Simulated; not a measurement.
Relaxed 32-atom cells of (Al,Ga)As in the zinc blende type, of low symmetry and near-random order, with the end members in the same type and cell. Here −b is the interaction parameter Ω of a regular solution. Left out are ordered and sheared cells and those that changed their type; one cell stands for each fraction.

All values below come from PBE (plane waves to 420 eV, PAW). No spin–orbit coupling; PBE gaps are too small against experiment.

```csv
cell,fraction of Ga,mixing enthalpy (meV a mixed site)
AlAs,0,0
Al3GaAs4,0.2500,5
Al5Ga3As8,0.3750,6
AlGaAs2,0.5000,6
Al3Ga5As8,0.6250,6
AlGa3As4,0.7500,5
GaAs,1,0
```

Q: Does y = y0 + (y1 − y0) x − b x (1 − x), with y0 and y1 the end rows describe these rows, with x the second column and y the third?

A: Yes, to within the rounding. The rows are symmetric about a fraction of one half and flat near it, as the parabola is, and b is negative (Ω is positive). Rounding to whole meV would hide a small asymmetry.
